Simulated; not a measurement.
Consider the following.

End structure of the (100) surface of 3C silicon carbide in its 1x1 cell (cut with top plane Si, bottom plane Si), relaxed from an ideal cut (the real face may reconstruct), outermost plane spacing 1.10 Å in the ideal cut (one of several cuts of this face), with 1 Si a cell over the bulk's ratio:

```yaml
crystal:
  lattice:
    - [3.09713, 0.00000, 0.00000]
    - [0.00000, 3.09713, 0.00000]
    - [0.00000, 0.00000, 27.00000]
  atoms:
    - { symbol: Si, position: [0.50000, 0.50000, 0.29682] }
    - { symbol: C, position: [0.50000, 0.00000, 0.33821] }
    - { symbol: Si, position: [0.00000, 0.00000, 0.37845] }
    - { symbol: C, position: [0.00000, 0.50000, 0.41893] }
    - { symbol: Si, position: [0.50000, 0.50000, 0.45944] }
    - { symbol: C, position: [0.50000, 0.00000, 0.50000] }
    - { symbol: Si, position: [0.00000, 0.00000, 0.54056] }
    - { symbol: C, position: [0.00000, 0.50000, 0.58107] }
    - { symbol: Si, position: [0.50000, 0.50000, 0.62155] }
    - { symbol: C, position: [0.50000, 0.00000, 0.66180] }
    - { symbol: Si, position: [0.00000, 0.00000, 0.70318] }
```

Set-up: 11 atoms, C5Si6, 11.0 Å thick at the start; mesh 8x8x1; 0.025 eV smearing; dipole correction on; all atoms relaxed; start symmetry kept, larger cells not searched; no spin, no spin-orbit, no U.

Task: Estimate the ionisation potential (bulk valence edge below the top vacuum level) that PBE run with an electronic-structure code returns for this input.

Result: 6.22 eV

Task: Give the highest filled level below the top vacuum level at the level PBE.

Result: 5.75 eV

Task: Predict the electron affinity (the ionisation potential less the bulk band gap) from PBE.

Result: 4.85 eV

Task: Predict the gap of the slab on its k-mesh from PBE.

Result: 0.24 eV
